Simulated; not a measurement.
Candidates (primitive cells; geometry: relaxed with this functional, without spin-orbit coupling):
A. YNi₂ (Fd-3m), a = b = c = 4.9983 Å, α = β = γ = 60.00°
B. LaPt₂ (Fd-3m), a = b = c = 5.478 Å, α = β = γ = 60.00°
C. HfNi$_{2}$ (Fd-3m), a = b = c = 4.832 Å, α = β = γ = 60.00°
D. Be₂Ag (Fd-3m), a = b = c = 4.484 Å, α = β = γ = 60.00°
E. ZrW$_{2}$ (Fd-3m), a = 5.3587 Å, b = 5.3587 Å, c = 5.3587 Å, α = 60.00°, β = 60.00°, γ = 60.00°

Question: Put the candidates in order of resistivity at 300 K, lowest first, for the program with PBEsol, DFPT electron-phonon coupling, linearised Boltzmann equation.

Answer: D (6.1 μΩ·cm), E (11.6 μΩ·cm), A (23 μΩ·cm), B (30 μΩ·cm), C (66 μΩ·cm)

Metals; harmonic phonons alone scatter; means over directions. Halving the electron mesh moves these values by up to 2 %; q meshes are mostly untested. Some of the runs warned that the eigensolver left states short of its tolerance. Spin-orbit coupling is left out.

Formula and space group known from diffraction (Crystallography Open Database), not checked to be the room-temperature form: Be2Ag (Fd-3m), HfNi2 (Fd-3m), LaPt2 (Fd-3m), YNi2 (Fd-3m), ZrW2 (Fd-3m). Treated as nonmagnetic (a ferromagnetic start lost its moment, other orders weren't tried): HfNi2 (Fd-3m), YNi2 (Fd-3m). The missing spin-orbit coupling matters most for HfNi2 (Fd-3m), LaPt2 (Fd-3m), ZrW2 (Fd-3m).
